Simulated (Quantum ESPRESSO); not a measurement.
# Input and output of a self-consistent single point for MgCd2 (P-6m2, 6 atoms in the cell) (Quantum ESPRESSO)

Method: PBEsol, GBRV 1.5 ultrasoft (PBESOL) pseudopotentials (plane waves; Quantum ESPRESSO 7.5).

The input file:

```fortran
&CONTROL
 calculation = 'scf'
 outdir = './tmp'
 pseudo_dir = './'
 verbosity = 'high'
 tprnfor = .true.
 tstress = .true.
/
&SYSTEM
 ibrav = 4
 A = 3.1154645181
 C = 15.9320490000
 nat = 6
 ntyp = 2
 ecutwfc = 40
 ecutrho = 200
 occupations = 'smearing'
 smearing = 'cold'
 degauss = 0.0073499
/
&ELECTRONS
 conv_thr = 1.0d-10
 mixing_beta = 0.7
/
ATOMIC_SPECIES
Mg    24.3050  mg_pbesol_v1.4.uspp.F.UPF
Cd   112.4140  cd_pbesol_v1.uspp.F.UPF
ATOMIC_POSITIONS {crystal}
Mg    0.0000000000    0.0000000000    0.1662500000
Mg    0.0000000000    0.0000000000    0.8337500000
Cd    0.0000000000    0.0000000000    0.5000000000
Cd    0.6666666667    0.3333333333    0.3308300000
Cd    0.6666666667    0.3333333333    0.6691700000
Cd    0.6666666667    0.3333333333    0.0000000000
K_POINTS {automatic}
10 10 2  0 0 0
```

Log, with long lists cut:

```
     G-vector sticks info
     --------------------
     sticks:   dense  smooth     PW     G-vecs:    dense   smooth      PW
     Sum         475     379    121                43077    30895    5239

     bravais-lattice index     =            4
     lattice parameter (alat)  =       5.8874  a.u.
     unit-cell volume          =     903.7420 (a.u.)^3
     number of atoms/cell      =            6
     number of atomic types    =            2
     number of electrons       =        68.00
     number of Kohn-Sham states=           41
     kinetic-energy cutoff     =      40.0000  Ry
     charge density cutoff     =     200.0000  Ry
     scf convergence threshold =      1.0E-10
     mixing beta               =       0.7000
     number of iterations used =            8  plain     mixing
     Exchange-correlation= SLA  PW   PSX  PSC
                           (   1   4  10   8   0   0   0)

     crystal axes: (cart. coord. in units of alat)
               a(1) = (   1.000000   0.000000   0.000000 )
               a(2) = (  -0.500000   0.866025   0.000000 )
               a(3) = (   0.000000   0.000000   5.113860 )

     reciprocal axes: (cart. coord. in units 2 pi/alat)
               b(1) = (  1.000000  0.577350 -0.000000 )
               b(2) = (  0.000000  1.154701  0.000000 )
               b(3) = (  0.000000 -0.000000  0.195547 )

     ./mg_pbesol_v1.4.uspp.F.UPF
     Pseudo is Ultrasoft, Zval = 10.0
     Using radial grid of  821 points,  7 beta functions with:
     Q(r) pseudized with  8 coefficients,  rinner =    1.200   1.200   1.200
                                                       1.200   1.200

     ./cd_pbesol_v1.uspp.F.UPF
     Pseudo is Ultrasoft + core correction, Zval = 12.0
     Using radial grid of  889 points,  6 beta functions with:
     Q(r) pseudized with  6 coefficients,  rinner =    1.000   1.000   1.000
                                                       1.000   1.000

   [... lines left out ...]

   Crystallographic axes

     site n.     atom                  positions (cryst. coord.)
         1        Mg     tau(   1) = (  0.0000000  0.0000000  0.1662500  )
         2        Mg     tau(   2) = (  0.0000000  0.0000000  0.8337500  )
         3        Cd     tau(   3) = (  0.0000000  0.0000000  0.5000000  )
         4        Cd     tau(   4) = (  0.6666667  0.3333333  0.3308300  )
         5        Cd     tau(   5) = (  0.6666667  0.3333333  0.6691700  )
         6        Cd     tau(   6) = (  0.6666667  0.3333333  0.0000000  )

     number of k points=    28  Marzari-Vanderbilt smearing, width (Ry)=  0.0073
                       cart. coord. in units 2pi/alat
        k(    1) = (   0.0000000   0.0000000   0.0000000), wk =   0.0100000
        k(    2) = (   0.0000000   0.0000000  -0.0977735), wk =   0.0100000
        k(    3) = (   0.0000000   0.1154701   0.0000000), wk =   0.0600000
   [... 25 lines left out ...]

     Dense  grid:    43077 G-vectors     FFT dimensions: (  27,  27, 135)

     Smooth grid:    30895 G-vectors     FFT dimensions: (  24,  24, 125)

     Initial potential from superposition of free atoms

     starting charge      65.3994, renormalised to      68.0000

     negative rho (up, down):  9.034E-02 0.000E+00
     Self-consistent Calculation

     iteration #  1     ecut=    40.00 Ry     beta= 0.70
     Davidson diagonalization with overlap

---- Real-time Memory Report at c_bands before calling an iterative solver
           191 MiB given to the printing process from OS
           110 MiB allocation reported by mallinfo(arena+hblkhd)
------------------
     ethr =  1.00E-02,  avg # of iterations =  4.1

     negative rho (up, down):  8.524E-02 0.000E+00

     total energy              =    -704.82207064 Ry
     estimated scf accuracy    <       4.54919528 Ry

     iteration #  2     ecut=    40.00 Ry     beta= 0.70
     Davidson diagonalization with overlap

---- Real-time Memory Report at c_bands before calling an iterative solver
           274 MiB given to the printing process from OS
           125 MiB allocation reported by mallinfo(arena+hblkhd)
------------------
     ethr =  6.69E-03,  avg # of iterations = 10.7

     negative rho (up, down):  8.396E-02 0.000E+00

     total energy              =    -661.29322607 Ry
   [... lines left out ...]
     estimated scf accuracy    <       3.19757493 Ry

   [... 12 blocks of this kind left out ...]

     iteration # 16     ecut=    40.00 Ry     beta= 0.70
     Davidson diagonalization with overlap

---- Real-time Memory Report at c_bands before calling an iterative solver
           280 MiB given to the printing process from OS
           134 MiB allocation reported by mallinfo(arena+hblkhd)
------------------
     ethr =  5.67E-12,  avg # of iterations =  3.4

     negative rho (up, down):  8.917E-02 0.000E+00

     total energy              =    -708.18475119 Ry
     estimated scf accuracy    <          3.7E-10 Ry

     iteration # 17     ecut=    40.00 Ry     beta= 0.70
     Davidson diagonalization with overlap

---- Real-time Memory Report at c_bands before calling an iterative solver
           280 MiB given to the printing process from OS
           134 MiB allocation reported by mallinfo(arena+hblkhd)
------------------
     ethr =  5.46E-13,  avg # of iterations =  4.5

     negative rho (up, down):  8.917E-02 0.000E+00
     End of self-consistent calculation

          k = 0.0000 0.0000 0.0000 (  3775 PWs)   bands (ev):

   -66.6851 -66.6851 -33.6486 -33.6486 -33.6276 -33.6276 -33.6276 -33.6276
    -0.2444  -0.1154  -0.0449   0.0169   0.2219   0.2219   0.2353   0.2353
     0.2738   0.2738   0.3315   0.3315   0.6145   0.6145   0.7431   0.7431
     0.7897   0.7897   0.8541   0.8577   0.8577   1.6399   1.7534   3.6360
     4.0310   6.8465   7.4050  11.3982  11.6831  16.6301  17.3194  20.9659
    20.9659

     occupation numbers
     1.0000   1.0000   1.0000   1.0000   1.0000   1.0000   1.0000   1.0000
     1.0000   1.0000   1.0000   1.0000   1.0000   1.0000   1.0000   1.0000
     1.0000   1.0000   1.0000   1.0000   1.0000   1.0000   1.0000   1.0000
     1.0000   1.0000   1.0000   1.0000   1.0000   1.0000   1.0000   1.0000
     1.0000   1.0000   1.0000   0.0000   0.0000   0.0000   0.0000   0.0000
     0.0000

          k = 0.0000 0.0000-0.0978 (  3852 PWs)   bands (ev):

   -66.6851 -66.6851 -33.6486 -33.6486 -33.6276 -33.6276 -33.6276 -33.6276
    -0.2445  -0.1158  -0.0448   0.0167   0.2218   0.2218   0.2351   0.2351
     0.2738   0.2738   0.3315   0.3315   0.6143   0.6143   0.7428   0.7428
     0.7895   0.7895   0.8576   0.8576   0.8899   1.3561   2.2352   2.9293
     5.2579   5.3732   9.1677   9.2779  13.6444  14.6724  19.3912  20.3253
    20.9893

     occupation numbers
     1.0000   1.0000   1.0000   1.0000   1.0000   1.0000   1.0000   1.0000
     1.0000   1.0000   1.0000   1.0000   1.0000   1.0000   1.0000   1.0000
     1.0000   1.0000   1.0000   1.0000   1.0000   1.0000   1.0000   1.0000
     1.0000   1.0000   1.0000   1.0000   1.0000   1.0000   1.0000   1.0000
     1.0000   1.0000   1.0721   0.8057   0.0000   0.0000   0.0000   0.0000
     0.0000

   [... 26 blocks of this kind left out ...]

     the Fermi energy is     9.3336 ev

!    total energy              =    -708.18475119 Ry
     estimated scf accuracy    <          6.4E-11 Ry
     smearing contrib. (-TS)   =      -0.00032123 Ry
     internal energy E=F+TS    =    -708.18442995 Ry

     The total energy is F=E-TS. E is the sum of the following terms:
     one-electron contribution =    -287.92053248 Ry
     hartree contribution      =     186.83694406 Ry
     xc contribution           =    -189.25202491 Ry
     ewald contribution        =    -417.84881661 Ry

     convergence has been achieved in  17 iterations

     negative rho (up, down):  8.917E-02 0.000E+00

     Forces acting on atoms (cartesian axes, Ry/au):

     atom    1 type  1   force =    -0.00000000   -0.00000000   -0.00209201
     atom    2 type  1   force =     0.00000000    0.00000000    0.00209201
     atom    3 type  2   force =    -0.00000000   -0.00000000    0.00000000
     atom    4 type  2   force =    -0.00000000    0.00000000    0.00026795
     atom    5 type  2   force =     0.00000000    0.00000000   -0.00026795
     atom    6 type  2   force =     0.00000000    0.00000000    0.00000000

     Total force =     0.002983     Total SCF correction =     0.000069

     negative rho (up, down):  8.917E-02 0.000E+00
          total   stress  (Ry/bohr**3)                   (kbar)     P=      -27.90
  -0.00013890  -0.00000000   0.00000000          -20.43       -0.00        0.00
  -0.00000000  -0.00013890  -0.00000000           -0.00      -20.43       -0.00
  -0.00000000   0.00000000  -0.00029125           -0.00        0.00      -42.84

   JOB DONE.
```

The run converged in 17 iterations.

The starting cell comes from a database of computed structures (which also holds hypothetical and non-ambient phases and stackings), without a prior relaxation at this level. Its lattice was rescaled by a random factor within 2.5 % of one.

Cost on one core of a shared machine: roughly 4 min.
